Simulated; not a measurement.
Time series of an NVE run of Al3Sc (Cu3Au type, fully ordered), cell Sc8Al24, started from the crystal [in the run: it stayed crystalline; density 2.82 g/cm³, volume +8 % from the start crystal's]. Method: PBE (plane waves, PAW). Free energies are counted from the first row's. On the run's last frame a denser k-mesh moved the forces by 0.040 eV/Å rms, the static pressure by 0.10 GPa and the free energy by 5 meV/atom, which is about how far such values are converged.

```
t (fs)  F − F0 (eV)  E_kin (eV)  P (GPa)
------  -----------  ----------  -------
0.0           0.000       5.975     0.47
96.0          0.807       5.168     0.77
192.0        -0.390       6.363     0.10
288.0        -0.025       5.996     0.58
384.0         0.196       5.777     0.40
480.0         0.713       5.262     0.76
576.0         0.034       5.937     0.17
672.0        -0.035       6.007     0.27
768.0         1.402       4.575     1.17
864.0         0.136       5.839     0.31
960.0        -0.587       6.560     0.11
1056.0       -0.077       6.049     0.39
1152.0        1.190       4.785     0.98
1248.0        0.826       5.150     0.56
1344.0        0.711       5.263     0.53
1440.0       -0.002       5.974     0.26
1536.0       -0.617       6.589    -0.04
1632.0       -0.793       6.766    -0.06
1728.0       -0.486       6.458    -0.14
1824.0        0.184       5.788     0.32
1920.0       -0.290       6.261     0.02
2016.0       -0.090       6.062     0.17
2112.0       -0.251       6.223     0.23
2208.0        0.179       5.793     0.41
2304.0        1.022       4.953     0.73
2400.0       -0.153       6.124     0.19
2496.0        0.282       5.692     0.49
2592.0       -0.564       6.535    -0.06
2688.0       -0.038       6.011     0.38
2784.0       -0.325       6.299     0.05
2880.0        0.159       5.815     0.37
2976.0        0.373       5.601     0.60
3072.0       -0.306       6.278     0.06
3168.0        0.793       5.183     0.57
3264.0        0.299       5.675     0.29
3360.0       -0.992       6.963    -0.40
3456.0       -0.538       6.512     0.03
3552.0       -1.255       7.227    -0.45
3648.0       -0.794       6.766     0.00
3744.0        0.484       5.491     0.60
3840.0        1.109       4.864     1.00
3936.0        0.556       5.417     0.48
4032.0        0.784       5.191     0.62
4128.0        0.050       5.922     0.28
4224.0        0.817       5.157     0.73
4320.0        0.464       5.509     0.54
4416.0       -0.284       6.255     0.13
4512.0       -0.253       6.226     0.11
4608.0       -0.254       6.227     0.24
4704.0        0.456       5.518     0.71
4800.0        0.621       5.353     0.64
4896.0       -0.135       6.106     0.31
4992.0        0.911       5.063     0.74
5088.0       -0.300       6.272     0.35
```

Q: Estimate the mean temperature and pressure of the run and judge its energy conservation.

A: With 3N − 3 = 93 degrees of freedom, T = 2⟨E_kin⟩/((3N − 3)k_B) = 1467 ± 2 K over all steps; mean pressure 0.34 ± 0.02 GPa; F + E_kin drifts by 0.00 meV/atom per ps, negligible against the kinetic energy.
